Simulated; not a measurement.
Effect of biaxial strain +4.83 %, plane normal [111], relaxed out of plane on CdTe

Consider CdTe in the rock salt structure (space group Fm-3m, No. 225; a = 6.1267 Å; relaxed with 0.1 eV smearing). Axes: x, y, z lie along the cube axes.

Modification: biaxial strain +4.83 %, plane normal [111], relaxed out of plane (Cartesian); in-plane vectors clamped, the third vector and the atoms free.

All numbers come from plane-wave PAW DFT at the PBE level (unnamed code 420 eV), no SOC. k-mesh 16×16×16 (Γ-centred); smearing 0.1 eV (Fermi–Dirac).

| quantity | base | changed | shift |
|---|---|---|---|
| space group | Fm-3m (No. 225) | R-3m (No. 166) | – |
| shortest interatomic distance | 3.063 Å | 3.117 Å | +0.0532 Å |
| energy relative to the base (free energy F) | 0 meV/atom | +26 meV/atom | +26 meV/atom |
| pressure (mean of the normal stresses, compression positive) | 0.0 GPa | -1.9 GPa | -1.9 GPa |
| band gap | zero | zero | – |
| out-of-plane strain | – | -4.75 % | – |
| ratio −ε⊥/ε∥ | – | 0.98 | – |

Final structure (turned so that z lies along the plane normal):

```yaml
crystal:
  lattice:
    - [4.54151, 0.00000, 0.00000]
    - [2.27076, 3.93307, 0.00000]
    - [2.27076, -1.31102, 3.36929]
  atoms:
    - { symbol: Cd, position: [0.00000, 0.00000, 0.00000] }
    - { symbol: Te, position: [0.00000, 0.50000, 0.50000] }
```

Cost of the whole job for the changed cell (relaxation, final SCF and bands): very roughly 70 core-seconds.

No phonon test of stability was made. All final runs are without spin polarisation. This is not the structure that CdTe has at room temperature and ambient pressure.
